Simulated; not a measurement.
# Sn: element substitutions

Base system: Sn (space group I4_1/amd, No. 141).

```yaml
crystal:
  lattice:
    - [-2.97350, 2.97350, 1.60615]
    - [2.97350, -2.97350, 1.60615]
    - [2.97350, 2.97350, -1.60615]
  atoms:
    - { symbol: Sn, position: [0.75000, 0.25000, 0.50000] }
    - { symbol: Sn, position: [0.00000, 0.00000, 0.00000] }
```

Each row replaces one element on all its sites; cell and atoms are relaxed.

All numbers come from PBE, no spin-orbit coupling.

Candidates:
(a) Sn → Fe
(b) Sn → Cu
(c) Sn → Ir

Before the change:

The lattice parameter a is 5.947 Å.

Q: Order them by lattice parameter a, lowest first.

A: (a) Sn → Fe (4.583 Å), (b) Sn → Cu (4.645 Å), (c) Sn → Ir (4.854 Å)

Magnetic state unchecked against other starts. A substituted structure can be a hypothetical phase: it was relaxed in the symmetry of its start and not tested for stability. No spin polarisation for Cu and Ir.
